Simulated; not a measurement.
# Mg3Sb2, carrier doping

The reference is Mg3Sb2 (space group P-3m1, No. 164; a = 4.551 Å, c = 7.181 Å).

Carriers are added at fixed cell with a uniform background; the Fermi–Dirac width is that of 300 K.

The values are results of PBEsol (plane waves to 420 eV, PAW, no spin-orbit coupling), not measurements.

Notes on the quantities. Fermi level from band edge: Fermi level relative to the doped band's edge (positive inside the band; to 0.05 eV).

```json
[
 {"change": "undoped", "largest internal atomic displacement": "–", "gap between the host's bands": "0.15 eV", "Fermi level from band edge": "–"},
 {"change": "electrons 3.0×10^21 cm⁻³", "largest internal atomic displacement": "–", "gap between the host's bands": "0.18 eV", "Fermi level from band edge": "+0.50 eV"},
 {"change": "electrons 7.0×10^21 cm⁻³", "largest internal atomic displacement": "0.023 Å", "gap between the host's bands": "0.17 eV", "Fermi level from band edge": "+0.95 eV"},
 {"change": "electrons 1.0×10^22 cm⁻³", "largest internal atomic displacement": "0.039 Å", "gap between the host's bands": "0.16 eV", "Fermi level from band edge": "+1.15 eV"},
 {"change": "holes 3.0×10^21 cm⁻³", "largest internal atomic displacement": "0.020 Å", "gap between the host's bands": "0.21 eV", "Fermi level from band edge": "+0.70 eV"},
 {"change": "holes 7.0×10^21 cm⁻³", "largest internal atomic displacement": "___", "gap between the host's bands": "___", "Fermi level from band edge": "___"},
 {"change": "holes 1.0×10^22 cm⁻³", "largest internal atomic displacement": "0.095 Å", "gap between the host's bands": "0.34 eV", "Fermi level from band edge": "+0.95 eV"}
]
```

Q: Fill in the withheld entries from the trend.

A: 
- holes 7.0×10^21 cm⁻³, largest internal atomic displacement: 0.056 Å
- holes 7.0×10^21 cm⁻³, gap between the host's bands: 0.28 eV
- holes 7.0×10^21 cm⁻³, Fermi level from band edge: +0.85 eV

Charged cell with a jellium background: band edges are those of the host's band count, energies are not comparable with the neutral cell, and many-body gap narrowing is missing. With Sb present, leaving out spin-orbit coupling can change the band edges. Whether these cells are dynamically stable was not tested. The zero or small gap of Mg3Sb2 can change with the level of theory.

The program is a first-principles code.
